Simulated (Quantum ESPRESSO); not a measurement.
Quantum ESPRESSO is run on ZnSnO₃ (R3c, 10 atoms in the cell), and the run fails. The aim is a self-consistent single point with DFT, PBE, plane waves, GBRV 1.5 ultrasoft (PBE) pseudopotentials.

Cell that was meant: a = 5.5901 Å, b = 5.5901 Å, c = 5.5901 Å, α = 56.43°, β = 56.43°, γ = 56.43°.

Part of the input:

```fortran
  ecutwfc = 50
  ecutrho = 250
  occupations = 'fixed'
  nbnd = 50
/
&ELECTRONS
  conv_thr = 1.0d-10
```

Log, with long lists cut:

```
 %%%%%%%%%%%%%%%%%%%%%%%%%%%%%%%%%%%%%%%%%%%%%%%%%%%%%%%%%%%%%%%%%%%%%%%%%%%%%%
     Error in routine setup (1):
     too few bands
 %%%%%%%%%%%%%%%%%%%%%%%%%%%%%%%%%%%%%%%%%%%%%%%%%%%%%%%%%%%%%%%%%%%%%%%%%%%%%%

     stopping ...
```

Task: Read the log: what does the program object to, and what is the fix?

Result: The fault is too few bands; here the program stops on it instead of giving results. To fix it, raise the band count or leave it to the default. The program stopped before any SCF iteration.

An input that runs soundly differs in these lines (not the only fix; some lines may just follow from the change or write a value another way):
```diff
-  nbnd = 50
+  nbnd = 54
```

With that input, the run converged in 14 iterations: free energy E − TS -19532.5333 eV; top of the valence band (on the code's own zero) 9.84 eV; gap on the k-point mesh 1.34 eV; pressure 4.86 GPa; largest force (vector length) 0.066 eV/Å (DFT, PBE, plane waves, GBRV 1.5 ultrasoft (PBE) pseudopotentials).

On the sound input: the starting cell comes from a database of computed structures (which also holds hypothetical and non-ambient phases and stackings), without a prior relaxation at this level. Its lattice was rescaled by a random factor within 2.5 % of one. With a pressure of about 5 GPa the cell is away from its equilibrium volume at this level.
